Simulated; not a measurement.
# Converging the k-point mesh: LaB6 (P4mm, 7 atoms in the cell)

```yaml
crystal:
  lattice:
    - [4.14752, 0.00000, 0.00000]
    - [0.00000, 4.14752, 0.00000]
    - [0.00000, 0.00000, 4.14752]
  atoms:
    - { symbol: La, position: [0.00000, 0.00000, 0.01205] }
    - { symbol: B, position: [0.80100, 0.50000, 0.50000] }
    - { symbol: B, position: [0.50000, 0.19900, 0.50000] }
    - { symbol: B, position: [0.50000, 0.80100, 0.50000] }
    - { symbol: B, position: [0.19900, 0.50000, 0.50000] }
    - { symbol: B, position: [0.50000, 0.50000, 0.80100] }
    - { symbol: B, position: [0.50000, 0.50000, 0.19900] }
```

Method: PBE (plane waves, PAW).

Base settings: basis.ecutwfc = 420 eV; kpoints.mp_grid.grid = 8 8 8; hamiltonian.xc = pbe; hamiltonian.pseudopotentials = {kind: paw} (the program's default PAW files); scf.occupations.method = fermi_dirac; scf.occupations.width = 0.1 eV.

The second cell is the first with its lattice scaled by 0.98.

Only quantities that move along the ladder and can be compared are tabulated.

The count of work is k-points × plane waves × bands × iterations; it is no time. Core times come from one kind of shared machine, to one figure; runs under 30 s give none.

The starting cell has typed, rounded lattice constants, without a prior relaxation at this level. Its lattice was rescaled by up to half a per cent. One atom was moved a little off its site on purpose. The program's pressure includes its estimate of the finite-basis (Pulay) stress.

```csv
kpoints.mp_grid.grid,free energy less the last step's (meV/atom),energy of the compressed cell less the first (meV/atom),pressure (GPa),largest difference of a force vector from the last step's (eV/Å),count of work / last,core time / last (rough)
2 2 2,80.38,23.06,0.41,0.407,0.0041,–
3 3 3,20.63,27.63,1.59,0.154,0.0041,–
4 4 4,6.04,25.64,1.07,0.015,0.012,–
5 5 5,1.11,25.11,0.91,0.006,0.012,–
6 6 6,0.40,25.09,0.90,0.002,0.027,–
7 7 7,1.37,25.30,0.96,0.002,0.027,–
8 8 8,-0.68,24.97,0.87,0.002,0.051,–
9 9 9,0.05,25.12,0.91,0.002,0.051,–
10 10 10,0.24,25.12,0.91,0.002,0.086,–
11 11 11,-0.26,25.05,0.89,0.001,0.086,–
14 14 14,-0.03,25.09,0.91,0.000,0.20,–
16 16 16,0.04,25.11,0.91,0.000,0.28,0.3
17 17 17,-0.02,25.09,0.91,0.000,0.28,0.3
19 19 19,0.02,25.10,0.91,0.000,0.37,0.4
21 21 21,0.00,25.10,0.91,0.000,0.49,0.4
23 23 23,0.00,25.10,0.91,0.000,0.64,0.8
26 26 26,0.00,25.09,0.91,0.000,1.0,1
```

Coarsest kpoints.mp_grid.grid that holds the forces within 0.005 eV/Å of the last step, with all finer ones: 6 6 6, at 0.027 of the last step's count of work; the step before is off by 0.006 eV/Å.

Coarsest kpoints.mp_grid.grid that holds the pressure within 0.1 GPa of the last step, with all finer ones: 5 5 5, at 0.012 of the last step's count of work; the step before is off by 0.16 GPa.

Coarsest kpoints.mp_grid.grid that holds the free energy within 5 meV/atom of the last step, with all finer ones: 5 5 5, at 0.012 of the last step's count of work; the step before is off by 6.0 meV/atom.

The energy difference between the two cells stays within 1 meV/atom of the last step's from 4 4 4 on, the total only from 8 8 8 on: much of the error is common to both cells and cancels.

Keys are those of the program.
